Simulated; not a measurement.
```yaml
crystal:
  lattice:
    - [3.89389, 0.00000, 0.00000]
    - [0.00000, 3.89389, 0.00000]
    - [0.00000, 0.00000, 23.10723]
  atoms:
    - { symbol: Ga, position: [0.00000, 0.00000, 0.00047] }
    - { symbol: P, position: [0.50000, 0.00000, 0.06003] }
    - { symbol: Ga, position: [0.50000, 0.50000, 0.11966] }
    - { symbol: P, position: [0.00000, 0.50000, 0.17921] }
    - { symbol: Ga, position: [0.00000, 0.00000, 0.23875] }
    - { symbol: P, position: [0.50000, 0.00000, 0.29838] }
    - { symbol: Ga, position: [0.50000, 0.50000, 0.35794] }
    - { symbol: As, position: [0.00000, 0.50000, 0.42220] }
    - { symbol: Ga, position: [0.00000, 0.00000, 0.48637] }
    - { symbol: As, position: [0.50000, 0.00000, 0.55064] }
    - { symbol: Ga, position: [0.50000, 0.50000, 0.61492] }
    - { symbol: As, position: [0.00000, 0.50000, 0.67921] }
    - { symbol: Ga, position: [0.00000, 0.00000, 0.74349] }
    - { symbol: As, position: [0.50000, 0.00000, 0.80777] }
    - { symbol: Ga, position: [0.50000, 0.50000, 0.87205] }
    - { symbol: As, position: [0.00000, 0.50000, 0.93621] }
```

These are PBE (plane waves to 420 eV, PAW) values and carry that method's errors. Scalar-relativistic, without spin–orbit coupling; PBE gaps are too small against experiment. Its k-point mesh 8×8×2, Fermi–Dirac width 0.01 eV.

### Question
This cell holds two materials in layers. Name them, and give its gap.

### Answer
A (001) superlattice of 3 double layers of GaP and 5 of GaAs (both in the zinc blende type), in-plane lattice that of GaP; the cell holds Ga8P3As5.
- strain of bulk GaAs held on this lattice, in plane and along the normal = -4.16 %, then +3.37 %
- PBE gap of the superlattice over the mesh and listed points off it = 0.70 eV
